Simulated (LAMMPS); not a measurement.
MD of HgS (zinc blende) at zero pressure over temperature, 4096 atoms; each row names its start.

Model: classical MD, pair style sw, file CdTeZnSeHgS0.sw; code LAMMPS.

| T (K), start | state | volume | enthalpy | first peak of g(r), Hg-S | coordination number of Hg by S | D(Hg) | D(S) |
|---|---|---|---|---|---|---|---|
| 100, crystal | crystal; no diffusion seen in 30 ps | 25.1705 ± 0.0001 Å³/atom | -1.9780 ± 0.0001 eV/atom | 2.54 Å, height 28.9 | 4.00 (counted to 3.42 Å) | - | - |
| 200, crystal | crystal; no diffusion seen in 30 ps | 25.2120 ± 0.0002 Å³/atom | -1.9519 ± 0.0001 eV/atom | 2.54 Å, height 20.9 | 4.00 (counted to 3.46 Å) | - | - |
| 300, crystal | crystal; no diffusion seen in 30 ps | 25.2488 ± 0.0003 Å³/atom | -1.9254 ± 0.0001 eV/atom | 2.54 Å, height 17.3 | 4.00 (counted to 3.50 Å) | - | - |
| 500, crystal | crystal; no diffusion seen in 30 ps | 25.3129 ± 0.0003 Å³/atom | -1.8713 ± 0.0001 eV/atom | 2.54 Å, height 13.5 | 4.00 (counted to 3.58 Å) | - | - |
| 660, crystal | crystal; no diffusion seen in 30 ps | 25.3541 ± 0.0010 Å³/atom | -1.8271 ± 0.0001 eV/atom | 2.54 Å, height 11.6 | 4.00 (counted to 3.54 Å) | - | - |
| 820, crystal | crystal; no diffusion seen in 30 ps | 25.384 ± 0.001 Å³/atom | -1.7811 ± 0.0001 eV/atom | 2.54 Å, height 10.4 | 4.00 (counted to 3.46 Å) | - | - |
| 990, crystal | crystal; no diffusion seen in 30 ps | 25.421 ± 0.002 Å³/atom | -1.7313 ± 0.0001 eV/atom | 2.55 Å, height 9.3 | 4.00 (counted to 3.38 Å) | - | - |
| 1160, crystal | crystal; no diffusion seen in 30 ps | 25.477 ± 0.001 Å³/atom | -1.6799 ± 0.0002 eV/atom | 2.55 Å, height 8.4 | 4.00 (counted to 3.46 Å) | - | - |
| 1320, crystal | crystal; no diffusion seen in 30 ps | 25.540 ± 0.002 Å³/atom | -1.6276 ± 0.0002 eV/atom | 2.55 Å, height 7.8 | 4.00 (counted to 3.42 Å) | - | - |
| 600, melt | slow or partial motion within 60 ps, no clear phase | 25.52 ± 0.02 Å³/atom | -1.639 ± 0.002 eV/atom | 2.62 Å, height 6.6 | 4.00 (counted to 3.38 Å) | - | - |
| 770, melt | liquid | 25.70 ± 0.04 Å³/atom | -1.576 ± 0.002 eV/atom | 2.63 Å, height 5.7 | 4.03 (counted to 3.42 Å) | - | - |
| 880, melt | liquid | 26.07 ± 0.02 Å³/atom | -1.5265 ± 0.0006 eV/atom | 2.64 Å, height 5.1 | 3.94 (counted to 3.42 Å) | (8.7 ± 0.1) × 10^-6 cm²/s | (9.4 ± 0.2) × 10^-6 cm²/s |
| 990, melt | liquid | 26.55 ± 0.01 Å³/atom | -1.4779 ± 0.0005 eV/atom | 2.65 Å, height 4.7 | 3.83 (counted to 3.42 Å) | (1.66 ± 0.01) × 10^-5 cm²/s | (1.69 ± 0.03) × 10^-5 cm²/s |
| 1100, melt | liquid | 27.13 ± 0.05 Å³/atom | -1.430 ± 0.001 eV/atom | 2.66 Å, height 4.5 | 3.72 (counted to 3.42 Å) | (2.742 ± 0.007) × 10^-5 cm²/s | (2.74 ± 0.07) × 10^-5 cm²/s |
| 1210, melt | liquid | 27.86 ± 0.03 Å³/atom | -1.3844 ± 0.0007 eV/atom | 2.66 Å, height 4.3 | 3.60 (counted to 3.42 Å) | (3.6 ± 0.1) × 10^-5 cm²/s | (3.69 ± 0.05) × 10^-5 cm²/s |
| 1380, melt | liquid | 29.13 ± 0.03 Å³/atom | -1.3150 ± 0.0010 eV/atom | 2.66 Å, height 4.0 | 3.40 (counted to 3.42 Å) | (5.6 ± 0.1) × 10^-5 cm²/s | (5.68 ± 0.05) × 10^-5 cm²/s |
| 1430, melt | liquid | 29.46 ± 0.04 Å³/atom | -1.2951 ± 0.0007 eV/atom | 2.66 Å, height 4.0 | 3.35 (counted to 3.42 Å) | (6.18 ± 0.04) × 10^-5 cm²/s | (6.2 ± 0.2) × 10^-5 cm²/s |
| 1540, melt | liquid | 30.7 ± 0.1 Å³/atom | -1.2504 ± 0.0008 eV/atom | 2.65 Å, height 4.0 | 3.21 (counted to 3.42 Å) | (8.07 ± 0.10) × 10^-5 cm²/s | (7.9 ± 0.2) × 10^-5 cm²/s |
| 1760, melt | liquid | 34.5 ± 0.3 Å³/atom | -1.154 ± 0.002 eV/atom | 2.66 Å, height 3.8 | 2.99 (counted to 3.46 Å) | (1.25 ± 0.01) × 10^-4 cm²/s | (1.15 ± 0.02) × 10^-4 cm²/s |

Caution (rows 100, crystal; 200, crystal; 300, crystal; 500, crystal; 660, crystal; 820, crystal; 990, crystal; 1160, crystal; 1320, crystal): in nature this polymorph isn't the stable one over the whole range of temperature at this pressure, and short runs keep a crystal in its starting form.

Caution (rows 500, crystal; 660, crystal; 820, crystal; 990, crystal; 1160, crystal; 1320, crystal; 770, melt; 880, melt; 990, melt; 1100, melt; 1210, melt; 1380, melt; 1430, melt; 1540, melt; 1760, melt): a run this short can hold a crystal over, or a liquid under, the potential's own melting point, which these runs don't give.

Caution (rows 600, melt; 770, melt): enthalpy drifts during the constant-pressure average: a transition or slow ageing; fluctuation values are void.

Caution (rows 600, melt; 770, melt; 880, melt; 990, melt; 1100, melt; 1210, melt; 1380, melt; 1430, melt; 1540, melt; 1760, melt): at ambient pressure real HgS sublimes or decomposes before or as it melts, so this liquid is the model's.

From the crystal rows between 100 and 300 K, estimate the mean linear expansion coefficient and the heat capacity. The slope of ln V over three gives 5.2 × 10^-6 /K, and dH/dT = 3.1 kB/atom. Nuclei are classical here, so the heat capacity stays near 3 kB/atom, where a real crystal's falls off below its Debye temperature.

Fit an Arrhenius law to the diffusion of Hg in the liquid. ln D against 1/T from 880 to 1760 K gives an activation energy of 0.39 eV and D0 = 0.0016 cm²/s.

Fit an Arrhenius law to the diffusion of S in the liquid. ln D against 1/T from 880 to 1760 K gives an activation energy of 0.37 eV and D0 = 0.0013 cm²/s.

States go by the mean squared displacement: a species diffuses where it passes 1.5 Å², still rises and gives D over 1e-6 cm²/s; a crystal has left its structure where atoms lie 0.35 Å off their sites on average or a cubic box changes its shape by 3 %, or the axial ratios of another lie 8 % off the starting cell's, which the potential's own relaxation can also do.

Errors of D are the spread over four groups of atoms in one short run; a floor of about 5 %, a picked value, is safer.

Uncertainties are statistical and leave out the potential's own error.
